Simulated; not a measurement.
A run: Pb with a change (tensor shear ε_xy = +0.57 %); PBE/PAW, no spin-orbit coupling.

Input:

Input:
```yaml
crystal:
  lattice:
    - [0.0143640111, 2.52000194, 2.52000194]
    - [2.52000194, 0.0143640111, 2.52000194]
    - [2.5343659511, 2.5343659511, 0]
  atoms:
    - { symbol: Pb, position: [0, 0, 0] }
basis: { ecutwfc: 420, ecutrho_ratio: 4, xc_grid: 2, fft_grid_basis: typed }
kpoints: { mp_grid: { grid: [23, 23, 23] } }
hamiltonian:
  xc: pbe
  dispersion: none
  pseudopotentials: { kind: paw }
scf: { occupations: { method: fermi_dirac, width: 0.1 }, convergence: { dr2_threshold: 0.0000000001 } }
relax: { f_tol: 0.005, max_steps: 50 }
output: { forces: true, stress: true }
checkpoint: { write: state.ck, write_every: 1000 }
```

Output (explanatory and most iteration lines left out):

```
Relaxation: its limit of steps is 50 (relax.max_steps)
Pseudopotential: Pb, paw, valence charge 14
Crystal: 1 atoms, lattice volume = 32.005 Å³
Basis set: ecut = 420 eV, 609 PW (Γ), exchange–correlation on 48×48×48 points (8 copies of the dense FFT grid, shifted against one another)
Bands: 11, of which v1, the nominal top of the filled ones, is band 7 counted from 1 (6 counted from 0)
Symmetry: 8 space group operations
Space group: Immm (ITA 71), of the structure as read, at distance tolerance 3.2e-5 Å
k-points: 1728 of 12167
Functional: x = pbe(κ = 0.804, μ = 0.2195149727645171), c = pbe(β = 0.06672455060314922)
SCF iter   1: F=—  HF=-11906.423670 eV  |F-HF|=—  |Δ(HF+E_count)|=         —  Δρ=4.99e-4  dr2=5.16e-5  ethr=1.77e-3  ⟨swp⟩=5.5  Hψ=124705  notcnv=0
SCF iter   2: F=—  HF=-11906.423229 eV  |F-HF|=—  |Δ(HF+E_count)|=   4.41e-4  Δρ=3.64e-4  dr2=1.92e-5  ethr=3.68e-7  ⟨swp⟩=2.3  Hψ=46464  notcnv=0
SCF 1 converged in 7 iterations: F = -11906.423253 eV  dr2 = 1.82e-11
relax step   1: F+E_penalty+E_count = -11906.42325343 eV  Δ(F+E_penalty+E_count) = +0.000e0 eV  max|allowed force component| = 0.000e0 eV/Å  Δτ_max = 0.0000 Å  (7 SCF iters, accepted)
SCF converged after 7 iterations
Free energy (F): -11906.423253 eV
Internal energy: -11906.405716 eV  (E = F + TS)
E sigma→0 (E₀):  -11906.414485 eV
Entropy (-TS):   -0.017538 eV (-17.538 meV/atom)
Fermi energy:    10.211795 eV
--- Forces (eV/Å), atoms counted from 1 ---
  atom   1  Pb     0.00000000     0.00000000     0.00000000
--- Stress (GPa, compression-positive) ---
        0.007141      -0.186418       0.000000
       -0.186418       0.007141       0.000000
        0.000000       0.000000       0.003896
  P = ⅓ Tr σ = 0.0061 GPa (0.061 kbar)
--- Relaxed structure (1 steps of the walk, 1 accepted, 0 SCFs on fresh bases) ---
  atoms:
    - { symbol: Pb, position: [0.0, 0.0, 0.0] }
```

The cells carry an imposed strain or load. No phonon test of stability was made. The cell was made from Pb in the fcc (Cu type) structure (space group Fm-3m, No. 225) by this change: tensor shear ε_xy = +0.57 %.
